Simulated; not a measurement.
Consider ZnSe in the zinc blende structure (space group F-43m, No. 216; a = 5.7330 Å). Axes: x, y, z lie along the cube axes.

The values are results of DFT with PBE, PAW potentials and a 420 eV plane-wave cutoff, no spin-orbit coupling, earlier PAW set, not measurements.

Base values:

| Property | Value |
|---|---|
| Valley order | Γ 1.15 eV; L along ⟨111⟩ 2.48 eV |

Now apply this change: tensor shear ε_yz = +3.55 % (engineering shear γ = 0.0710), atoms relaxed at fixed cell.

Question: Predict the new largest internal atomic displacement.

Answer: The largest internal atomic displacement is 0.033 Å.

Question: Predict the new valley order.

Answer: The valley order (the lowest conduction-band minima on the path, energy above the VBM, named in the base's zone) becomes Γ 0.90 eV; L along [1-11] 2.02 eV (base: Γ 1.15 eV; L along ⟨111⟩ 2.48 eV).

Question: What does the calculation give for the stress after the change?

Answer: The stress (xx, yy, zz, yz, xz, xy; compression positive) comes out as (-0.02, 0.11, 0.11, -2.65, 0.00, 0.00) GPa.

The levels and masses belong to the bands next to the band gap. The cells carry an imposed strain or load. Stability against distortions was not tested.
